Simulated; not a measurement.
Start of a relaxation of (Sn)2/(CdTe)18 zinc blende (110) superlattice on Sn (the substrate's cell is 0.1 % off cubic on its mesh, so the two in-plane strains differ):

```xyz
40
Lattice="4.7104 0.0000 0.0000 0.0000 6.6520 0.0000 0.0000 0.0000 46.7788" Properties=species:S:1:pos:R:3 pbc="T T T"
Sn     0.0000     0.0000     0.0000
Sn     2.3552     1.6630     0.0000
Sn     2.3552     3.3260     2.3552
Sn     0.0000     4.9890     2.3552
Cd     0.0000     0.0000     4.7014
Te     2.3552     1.6630     4.7014
Cd     2.3552     3.3260     7.0385
Te     0.0000     4.9890     7.0385
Cd     0.0000     0.0000     9.3756
Te     2.3552     1.6630     9.3756
Cd     2.3552     3.3260    11.7128
Te     0.0000     4.9890    11.7128
Cd     0.0000     0.0000    14.0499
Te     2.3552     1.6630    14.0499
Cd     2.3552     3.3260    16.3870
Te     0.0000     4.9890    16.3870
Cd     0.0000     0.0000    18.7242
Te     2.3552     1.6630    18.7242
Cd     2.3552     3.3260    21.0613
Te     0.0000     4.9890    21.0613
Cd     0.0000     0.0000    23.3984
Te     2.3552     1.6630    23.3984
Cd     2.3552     3.3260    25.7356
Te     0.0000     4.9890    25.7356
Cd     0.0000     0.0000    28.0727
Te     2.3552     1.6630    28.0727
Cd     2.3552     3.3260    30.4098
Te     0.0000     4.9890    30.4098
Cd     0.0000     0.0000    32.7470
Te     2.3552     1.6630    32.7470
Cd     2.3552     3.3260    35.0841
Te     0.0000     4.9890    35.0841
Cd     0.0000     0.0000    37.4212
Te     2.3552     1.6630    37.4212
Cd     2.3552     3.3260    39.7584
Te     0.0000     4.9890    39.7584
Cd     0.0000     0.0000    42.0955
Te     2.3552     1.6630    42.0955
Cd     2.3552     3.3260    44.4326
Te     0.0000     4.9890    44.4326
```

The numbers are results of PBE (plane waves to 420 eV, PAW), not measurements. No spin–orbit coupling. Its k-point mesh 7×5×1, Fermi–Dirac width 0.01 eV.

Held fixed: cell quantities a, b, angles; free forces relaxed under 0.02 eV/Å.

Q: What does it relax into, and how much energy is released?

A: The energy falls by 0.136 eV, and the end has space group Pmn2_1, which the start had and the run cannot lower.

```xyz
40
Lattice="4.7104 0.0000 0.0000 0.0000 6.6520 0.0000 0.0000 0.0000 46.7070" Properties=species:S:1:pos:R:3 pbc="T T T"
Sn     0.0000    -0.1946     0.1190
Sn     2.3552     1.4630    -0.1024
Sn     2.3552     3.1314     2.2326
Sn     0.0000     4.7890     2.4539
Cd     0.0000    -0.0703     4.6210
Te     2.3552     1.6498     4.7383
Cd     2.3552     3.4001     7.0695
Te     0.0000     5.0338     7.0649
Cd     0.0000     0.0397     9.4072
Te     2.3552     1.6883     9.3739
Cd     2.3552     3.3600    11.7141
Te     0.0000     5.0094    11.7242
Cd     0.0000     0.0343    14.0561
Te     2.3552     1.6836    14.0427
Cd     2.3552     3.3574    16.3772
Te     0.0000     5.0068    16.3790
Cd     0.0000     0.0307    18.7100
Te     2.3552     1.6801    18.7044
Cd     2.3552     3.3550    21.0359
Te     0.0000     5.0045    21.0361
Cd     0.0000     0.0286    23.3658
Te     2.3552     1.6780    23.3640
Cd     2.3552     3.3546    25.6928
Te     0.0000     5.0040    25.6946
Cd     0.0000     0.0290    28.0227
Te     2.3552     1.6785    28.0225
Cd     2.3552     3.3567    30.3486
Te     0.0000     5.0061    30.3542
Cd     0.0000     0.0314    32.6814
Te     2.3552     1.6808    32.6796
Cd     2.3552     3.3603    35.0025
Te     0.0000     5.0096    35.0159
Cd     0.0000     0.0340    37.3445
Te     2.3552     1.6834    37.3344
Cd     2.3552     3.3657    39.6514
Te     0.0000     5.0143    39.6847
Cd     0.0000     0.0741    41.9891
Te     2.3552     1.7078    41.9937
Cd     2.3552     3.2557    44.4376
Te     0.0000     4.9758    44.3203
```
